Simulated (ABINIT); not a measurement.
A self-consistent single point of Al2ZnTe4 (I-4, 7 atoms in the cell) with ABINIT.

Level of theory: LDA (PW92), PAW (JTH v2.0 LDA PAW) (plane waves; ABINIT).

```
Al2ZnTe4
1.0
   -3.06037     3.06037     6.03956
    3.06037    -3.06037     6.03956
    3.06037     3.06037    -6.03956
Al Zn Te
2 1 4
Direct
  0.25000   0.75000   0.50000
  0.50000   0.50000   0.00000
  0.00000   0.00000   0.00000
  0.62731   0.13188   0.02299
  0.86812   0.89111   0.49543
  0.10889   0.60432   0.97701
  0.39568   0.37269   0.50457
```

Reference input (self-consistent single point, DFT, PBEsol, plane waves, PAW (JTH v2.0 PBE PAW, files made for PBE)): pseudos = [Al.GGA_PBE-JTH.xml, Zn.GGA_PBE-JTH.xml, Te.GGA_PBE-JTH.xml]; ecut = 30 Ha; pawecutdg = 60 Ha; ixc = -116133; occopt = 1; ngkpt = 3 3 3; nshiftk = 1; shiftk = 0 0 0; potentials = JTH v2.0 PBE PAW; nband = 24; kptopt = 1; nstep = 60. This run's input differs from it in these lines:

```diff
@@ -1,4 +1,4 @@
-# Al2ZnTe4, JTH v2.0 PBE PAW
+# Al2ZnTe4, JTH v2.0 LDA PAW
 pp_dirpath "./"
-pseudos "Al.GGA_PBE-JTH.xml, Zn.GGA_PBE-JTH.xml, Te.GGA_PBE-JTH.xml"
+pseudos "Al.LDA_PW-JTH.xml, Zn.LDA_PW-JTH.xml, Te.LDA_PW-JTH.xml"
 acell 3*1.0 Angstrom
@@ -22,3 +22,3 @@
 pawecutdg 60
-ixc -116133
+ixc 7
 occopt 1
```

Its files differ too (potentials: JTH v2.0 PBE PAW → JTH v2.0 LDA PAW).

Output, abridged:

```
--- !BeginCycle
solver: {iscf: 17, nstep: 60, nline: 4, wfoptalg: 10, }
tolerances: {toldfe: 1.00E-09, }
...

     iter   Etot(hartree)      deltaE(h)  residm     nres2
 ETOT  1  -101.71261782836    -1.017E+02 1.411E+00 1.346E+01
 ETOT  2  -102.62725418863    -9.146E-01 1.904E-01 1.371E+01
 ETOT  3  -102.59698948605     3.026E-02 2.455E-01 2.715E+00
 ETOT  4  -102.59648537334     5.041E-04 1.394E-02 9.416E-01
 ETOT  5  -102.59606718022     4.182E-04 9.949E-03 1.231E-01
   [... 5 lines left out ...]
 ETOT 11  -102.59598768223    -9.156E-09 5.807E-05 2.629E-06
 ETOT 12  -102.59598768097     1.261E-09 1.693E-04 5.455E-07
 ETOT 13  -102.59598768048     4.904E-10 4.582E-05 1.044E-07
 ETOT 14  -102.59598768039     9.231E-11 1.403E-04 5.841E-09
 At SCF step   14, etot is converged :
  for the second time, diff in etot=  9.231E-11 < toldfe=  1.000E-09

 Cartesian components of stress tensor (hartree/bohr^3)
  sigma(1 1)=  1.23647193E-04  sigma(3 2)=  0.00000000E+00
  sigma(2 2)=  1.23647193E-04  sigma(3 1)=  0.00000000E+00
  sigma(3 3)=  1.25904413E-04  sigma(2 1)=  0.00000000E+00

 ----iterations are completed or convergence reached----

 reduced coordinates (array xred) for    7 atoms
       0.250000000000      0.750000000000      0.500000000000
       0.500000000000      0.500000000000      0.000000000000
       0.000000000000      0.000000000000      0.000000000000
       0.627310000538      0.131880001609      0.022990000994
       0.868119998391      0.891109999385      0.495429998929
       0.108890000615      0.604319999544      0.977009999006
   [... lines left out ...]
 Fermi (or HOMO) energy (hartree) =  -0.14637   Average Vxc (hartree)=  -0.31684
   [... lines left out ...]
local_psp           : -9.49206571299456E+01
total_energy        : -1.02595984440776E+02
total_energy_eV     : -2.79177871511256E+03
...

-Cartesian components of stress tensor (GPa)         [Pressure= -3.6600E+00 GPa]
- sigma(1 1)=  3.63782541E+00  sigma(3 2)=  0.00000000E+00
- sigma(2 2)=  3.63782541E+00  sigma(3 1)=  0.00000000E+00
- sigma(3 3)=  3.70423509E+00  sigma(2 1)=  0.00000000E+00

 Calculation completed.
```

The run converged in 14 iterations. 

The starting cell comes from a database of computed structures (which also holds hypothetical and non-ambient phases and stackings), without a prior relaxation at this level. Its lattice was rescaled by a random factor within 2.5 % of one. With a pressure of about -4 GPa the cell is away from its equilibrium volume at this level.

These are the values that this program gave, and no reference: the one-centre exchange-correlation terms come from a truncated expansion.

Cost on one core of a shared machine: roughly 2 min.
